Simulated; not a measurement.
**Worked sum: formation energy of AlP (zinc blende, F-43m) from the elements**

Consider the formation energy of AlP (zinc blende, F-43m) from the elements. Reaction: P (black phosphorus) + Al (fcc) → AlP (zinc blende). A negative value means that the right-hand side lies lower. The value is per atom of the solid.

AlP (zinc blende, F-43m), 2 atoms in the cell. Conventional cell: a = b = c = 5.452 Å, α = β = γ = 90.00°.

The program with PAW potentials; structures come from PBE+D3(BJ) relaxations, nuclei static, no net charge. The program runs with its PAW set soft_1. Other levels take these structures. The lattices are those relaxed with PBE+D3(BJ), so at other levels the solids can be strained. A dispersion term (D3(BJ), or D4 for r2SCAN) was computed beside these levels and is taken off wherever the name lacks it.

Total energies of the cells in eV, at zero smearing width. They compare only within one column; the weights balance every element.

| cell | atoms | weight | PBE |
|---|---|---|---|
| AlP (zinc blende) | 2 | +4 | -1294.43557 |
| P (black phosphorus) | 4 | −1 | -3022.56188 |
| Al (fcc) | 1 | −4 | -537.49687 |

PBE: 4 × (-1294.43557) − (-3022.56188) − 4 × (-537.49687) = -5.193 eV; dividing by 8 atoms gives -0.65 eV/atom.

What follows from the PBE value: A formula unit of AlP has 2 atoms, so it forms with -0.6491 × 2 = -1.298 eV, or -125.2 kJ/mol at 96.485 kJ/mol per eV.
